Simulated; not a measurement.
Start from PbTiO$_{3}$ (space group P4mm, No. 99; a = 3.8419 Å, c = 4.4871 Å). Axes: x, y, z lie along a, b, c of the conventional cell.

Method: r2SCAN (plane waves to 500 eV, PAW, spin-orbit coupling left out).

Strains are applied to the cell and any free atomic positions relax.

One change was made to it. Results:

```tsv
quantity	base	after
band gap	2.15 eV	2.12 eV
energy relative to the base (free energy F)	0 meV/atom	+1.2 meV/atom
```

Question: What was done to the base?
A) tensor shear ε_xz = −2.40 %
B) uniaxial strain ε_yy = −1.13 %
C) isotropic strain −5.06 %

Answer: B, uniaxial strain ε_yy = −1.13 %. For comparison, the band gap in the other runs: tensor shear ε_xz = −2.40 % gives 2.18 eV; isotropic strain −5.06 % gives 1.73 eV.

Spin-orbit coupling, missing from the scalar runs, can matter with Pb. Stability against distortions was not tested. The final runs are not spin-polarised.

The program is a first-principles code.
